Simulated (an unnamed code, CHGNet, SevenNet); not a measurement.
**MgSe (P6₃mc, No. 186, 4 atoms in the cell; start mp-1018040; another space group than a measured phase of this formula): properties by level of theory**

```tsv
level (code)	lattice constant a (Å)	c axis length (Å)
CHGNet-r²SCAN	4.201	6.874
SevenNet-l3i5	4.259	6.875
LDA (unnamed code)	4.171	6.718
PBE-D3(BJ) (unnamed code)	4.200	(withheld)
```

Problem. Fill in the missing entries.

Solution. 
- PBE-D3(BJ) (unnamed code), c axis length (Å): 6.770

Caveats: the relaxation could not lower the start's symmetry, so the cell can be a saddle point above a distorted one (CHGNet-r²SCAN, SevenNet-l3i5, PBE-D3(BJ)). The unnamed code's density-functional and Hartree–Fock values are scalar-relativistic unless marked +SOC, with PAW data made under PBE.

Static lattice: no zero-point or thermal effects.

A start named mp-… is a Materials Project structure, which need not be a measured phase.
